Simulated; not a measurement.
Start from TaN (space group P6/mmm, No. 191).

```
CELL_PARAMETERS angstrom
      5.20166     0.00000     0.00000
     -2.60083     4.50477     0.00000
      0.00000     0.00000     2.90614
ATOMIC_POSITIONS crystal
  Ta 0.00000 0.00000 0.00000
  Ta 0.33333 0.66667 0.50000
  Ta 0.66667 0.33333 0.50000
  N  0.50000 0.00000 0.00000
  N  0.50000 0.50000 0.00000
  N  0.00000 0.50000 0.00000
```

Level of theory: PBEsol (PAW; 420 eV plane waves; no SOC).

One change was made to it. Results:

The c/a ratio rises by 0.004 (0.559 → 0.563); the volume per atom shrinks by 0.59 Å³, from 11.35 Å³ to 10.76 Å³.

Which of these changes matches the shifts?
A. N → C
B. Ta → W
C. N → As

B, Ta → W. For comparison, the volume per atom in the other runs: N → C gives 11.68 Å³; N → As gives 18.25 Å³.

Stability against distortions was not tested. As relaxed here, WN, TaC and TaAs are hypothetical phases, not in the database extracts checked. The final runs are not spin-polarised. An odd electron count without spin: WN and TaC. TaAs changed shape or symmetry markedly on relaxing and may have left the parent's structure type. TaAs has a high density of states at the Fermi level and may be magnetic at this level. This is not the structure that TaN has at room temperature and ambient pressure.
